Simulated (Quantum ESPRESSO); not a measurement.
A self-consistent single point of GeTe (P1, 2 atoms in the cell) with Quantum ESPRESSO.

Method: PBE, SSSP 1.1.2 efficiency (PBE) pseudopotentials (plane waves; Quantum ESPRESSO).

The change in words: atoms moved at random. Reference geometry:
```
GeTe
1.0
    2.06852     1.19426     3.63341
   -2.06852     1.19426     3.63341
    0.00000    -2.38853     3.63341
Ge Te
1 1
Cartesian
  0.00000   0.00000  10.81553
  0.00000   0.00000   5.76379
```

Reference input (self-consistent single point, DFT, PBE, plane waves, SSSP 1.1.2 efficiency (PBE) pseudopotentials): ecutwfc = 50 Ry; ecutrho = 400 Ry; occupations = fixed; potentials = {Ge: ge_pbe_v1.4.uspp.F.UPF, Te: Te_pbe_v1.uspp.F.UPF}; K_POINTS = automatic 8 8 8 0 0 0; nbnd = 14; conv_thr = 1e-10 Ry; mixing_beta = 0.3. This run's input differs from it in these lines:

```diff
@@ -24,4 +24,4 @@
 ATOMIC_POSITIONS angstrom
-Ge    0.0000000000    0.0000000000   10.8155262828
-Te    0.0000000000    0.0000000000    5.7637861597
+Ge    0.0109528293   -0.0002649259   10.8343654981
+Te   -0.0109528293    0.0002634049    5.7449469444
 K_POINTS automatic
@@ -29,5 +29,5 @@
 CELL_PARAMETERS bohr
-   3.9089419892     2.2568287097     6.8661441293
-  -3.9089419892     2.2568287097     6.8661441293
-   0.0000000000    -4.5136574195     6.8661441293
+   3.9089419525     2.2568281010     6.8661441293
+  -3.9089419525     2.2568281010     6.8661441293
+   0.0000000000    -4.5136580918     6.8661441293
```

Output (repeated stretches shortened):

```
     Self-consistent Calculation

     iteration #  1     ecut=    50.00 Ry     beta= 0.30

     Threshold (ethr) on eigenvalues was too large:
     Diagonalizing with lowered threshold

     total energy              =    -240.16210477 Ry
     estimated scf accuracy    <       0.00702154 Ry

     iteration #  2     ecut=    50.00 Ry     beta= 0.30

     total energy              =    -240.16229159 Ry
     estimated scf accuracy    <       0.00299033 Ry

     iteration #  3     ecut=    50.00 Ry     beta= 0.30

     total energy              =    -240.16240401 Ry
     estimated scf accuracy    <       0.00028015 Ry

   [... 6 blocks of this kind left out ...]

     iteration # 10     ecut=    50.00 Ry     beta= 0.30

     total energy              =    -240.16242921 Ry
     estimated scf accuracy    <          3.4E-10 Ry

     iteration # 11     ecut=    50.00 Ry     beta= 0.30
     End of self-consistent calculation

     Number of k-points >= 100: set verbosity='high' to print the bands.

     highest occupied, lowest unoccupied level (ev):     7.6845    8.0564

!    total energy              =    -240.16242924 Ry
     estimated scf accuracy    <          5.6E-12 Ry

     convergence has been achieved in  11 iterations

     Forces acting on atoms (cartesian axes, Ry/au):

     atom    1 type  1   force =    -0.00198750   -0.00000237    0.00704771
     atom    2 type  2   force =     0.00198750    0.00000237   -0.00704771

     Total force =     0.010356     Total SCF correction =     0.000007

          total   stress  (Ry/bohr**3)                   (kbar)     P=       24.64
   0.00019218   0.00000601  -0.00001754           28.27        0.88       -2.58
   0.00000601   0.00019161   0.00000011            0.88       28.19        0.02
  -0.00001754   0.00000011   0.00011862           -2.58        0.02       17.45

   JOB DONE.
```

The run converged in 11 iterations. Against the reference run the free energy goes down by 4.7 meV/atom, the pressure goes from 2.92 to 2.46 GPa, the largest force goes from 0.351 to 0.188 eV/Å and the gap on the mesh goes from 0.420 to 0.372 eV.

The starting cell comes from a database of computed structures (which also holds hypothetical and non-ambient phases and stackings), without a prior relaxation at this level. Its lattice was rescaled by a random factor within 2.5 % of one. For this run, on top of that: atoms moved at random. Spin-orbit coupling is off.

Cost on one core of a shared machine: roughly 2 min.
